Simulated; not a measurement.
Functionals compared on NH3 on the (100) surface of silicon (2x1 dimers with OH on every atom; a constructed slab, bottom: dihydride, held), one in a cell of 60 Å², started at the site 'top O', in the program (plane waves, PAW). The structure was relaxed with PBE; the other rows are single points on it, each with its references at the same level. Cutoff 420 eV (500 eV for r2SCAN). HSE06 used the coarser mesh 2x2x1.

Model: 52-atom slab, 12.6 Å thick at the start with caps and adatoms under the adsorbate (thin: gaps and levels are the slab's own), 3x3x1 mesh, Fermi-Dirac 0.01 eV, dipole correction, 24 atoms held, the rest relaxed; held to the start's symmetry, so lower structures may exist; no spin, no spin-orbit, no U, no dispersion correction. At the end no host atom lies within bonding distance. In PBE it is, or lies within 0.03 eV of, the lowest of the starts that converged. These notes are the PBE run's. Adsorption energies are against NH3(g). A negative adsorption energy means that the adsorbate is more stable on the surface than in its reference.

| functional | adsorption energy (eV) | rough cost of the single point |
|---|---|---|
| PBE | -0.59 | – |
| RPBE | -0.38 | about 3 core-minutes (a rough figure) |
| r2SCAN | -0.59 | very roughly 5 core-minutes |
| HSE06 | -0.55 | roughly 50 core-minutes |

The program is a quantum-chemistry and plane-wave code.
